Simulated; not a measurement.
## Ge: energy against volume

Ge (diamond, Fd-3m, 22.214 Å³/atom at rest, cube axes along x, y and z) under an equal strain ε along all three axes. LDA in a plane-wave DFT program (PAW, default set), 420 eV, 14×14×14 Γ-centred mesh, Fermi-Dirac smearing 0.05 eV; ions are relaxed within the symmetry of each cell.

Here V stands for volume and E for E less E0.

| volume (Å³/atom) | E less E0 (meV/atom) | pressure (GPa) |
|---|---|---|
| 20.908 | 19.23 | 5.03 |
| 21.229 | 10.56 | 3.63 |
| 21.554 | 4.57 | 2.32 |
| 21.882 | 1.11 | 1.11 |
| 22.214 | 0.00 | 0.00 |
| 22.549 | 1.12 | -1.03 |
| 22.887 | 4.35 | -1.99 |
| 23.229 | 9.58 | -2.87 |
| 23.574 | 16.67 | -3.68 |
| 24.274 | ? | ? |

The 9 complete rows are fitted with the third-order Birch-Murnaghan form, a cubic in V^(-2/3), E against V. With u = V^(-2/3) - 0.127, the rows have u = 0.004762, 0.003431, 0.002116, 0.000823, -0.000454, -0.001710, -0.002947, -0.004168, -0.005369. Least squares gives E = 0.122 + 606.8·u + 701697·u² + 2752463·u³. Residuals (row less fit): 0.009, -0.015, -0.004, 0.012, 0.009, -0.002, -0.007, -0.004, 0.005; standard error 0.011 (degrees of freedom: 5). Its minimum lies at u = -0.000433, so V0 = (0.126567)^(-3/2) = 22.21. There d²E/du² = 1396000 and d³E/du³ = 1.651e7, so B0 = (4/9) × 22.21^(-7/3) × 1396000 × 0.160218 = 71.7 GPa (the last factor turns the table's units into GPa).

Predict the withheld E at V = 24.274 from the fit, and compare with the calculation.

u = -0.007719, so E = 0.122 + 606.8 × (-0.007719) + 701697 × (-0.007719)² + 2752463 × (-0.007719)³ = 35.981 meV/atom. The calculation gives 36.04 meV/atom, 0.059 meV/atom above the prediction (0.2 % of the range of E in the table). The row lies outside the fitted rows, so this is an extrapolation. From the scatter of the fitted rows alone, a prediction at this place has a standard error of 0.046 meV/atom, so the miss is 1.3 times that.

This level leaves no gap over 0.05 eV at linear strains of 0.00, 0.50, 1.00, 1.50, 2.00 and 3.00 %, where the mesh may be coarse. Other structures, which can take over under pressure, weren't tried. Rows are the converged runs of the series near zero and its far end; series whose fitted rows scatter by over a few per cent of the range, as at a crossing or softening among them, aren't shown in this form.
